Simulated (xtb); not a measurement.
xtb 6.7.1, GFN2-xTB: Zn(NMe2)(fmdH)(dme) (C[N](C)[Zn]12([NH]C=[NH]->1)<-[O](C)CC[O]->2C), 32 atoms. The geometry is a generated start, not checked to be a minimum at this level.

| Item | Result |
|---|---|
| method | GFN2-xTB |
| --acc | 1 (default) |
| --etemp (K) | 300 (default) |
| detailed input (--input) | none: ANC optimiser, Lindh (1995) Hessian, microcycle=20, maxdispl=1.0, hlow=0.01 (default) |
| basis functions | 71 |
| valence electrons | 76 |

Charge 0 and multiplicity 1 are set for this test and not shown to be the ground state.

The structure is relaxed from this start with --opt LEVEL for the levels crude, sloppy, loose, lax, normal, tight, vtight, extreme, once each. Up to the end of the extreme run atoms move by at most 0.27 Å along an axis.

Choose the cheapest level whose final energy lies within 5 meV of that of extreme.

normal: 16 cycles against 44, ending 0.67 meV above.

```csv
level,cycles,energy above the extreme run (meV),gradient norm (eV/Å)
crude,1,8.2,0.095
sloppy,1,8.2,0.095
loose,1,8.2,0.095
lax,1,8.2,0.095
normal,16,0.67,0.024
tight,22,0.34,0.0064
vtight,44,under 0.01,0.0022
extreme,44,—,0.0022
```
